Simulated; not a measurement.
## Point defect V_O+V_O in bixbyite In2O3

These are PBE, PAW (plane waves to 420 eV) values and carry that method's errors. A supercell of 80 sites (1×1×1 repeats of a cell of 80 atoms) was used; the energies come from a 2×2×2 Γ-centred sampling of its zone. Sites at the start: the O site; O 2.84 Å away. Energies of charged states are corrected for periodic images (point charge plus alignment at distant sites). Dielectric constants: PBE linear response of the host. Host gap at this level: 0.94 eV. A cell of this size leaves errors of a few tenths of an eV. Levels are measured in PBE's own, too narrow, gap. Spin–orbit coupling is left out. Each state is the lowest found from its start.

Formation energies E_f are given with the Fermi level at the valence-band maximum. Chemical conditions: In-rich (Δμ(O) = -2.59 eV; only phases computed here count, gases as isolated molecules at 0 K); O-rich (Δμ(O) = 0.00 eV; only phases computed here count, gases as isolated molecules at 0 K). Reference phases: O: O2 molecule in a box.

The name describes the start.

Charges with a result: +4, +2, +1, 0. Others weren't obtained, and one of them could lie lower, also by skipping a charge.

```csv
charge,moment (μB),point group,largest move off a lattice site (Å),image correction with alignment (eV),"E_f, In-rich (eV)","E_f, O-rich (eV)"
+4†,not spin-polarised,C1,0.46,–,–,–
+2,not spin-polarised,C1,0.26,0.27,-2.03,3.16
+1*,quenched,C1,0.27,–,–,–
0*,not spin-polarised,C1,0.22,–,–,–
```

* At this level the carrier isn't localised at the defect: at charge +1 electrons occupy the conduction band; at charge 0 electrons occupy the conduction band. Such a state is shallow or no state of the defect, and this cell gives it no level.

† Both vacancies have given up their two electrons each, which leaves the valence band full: the ordinary, fully ionised state of two oxygen vacancies. Its formation energy isn't given here, and it could lie below that of +2 for Fermi levels near the valence band.

Point groups are those of the whole cell at tolerances of 0.03 and 0.1 Å ("near" where only the looser one holds); none is given for unsettled states.

Starting moments that weren't kept: charge +1 began with 1 μB and ended with 0.0.

Flagged in the runs: a host whose relaxation on this sampling wasn't shown to rest, a strain field that reaches the edge of the cell, host ions not shown at rest.

All states together cost very roughly 2.6 core-hours.
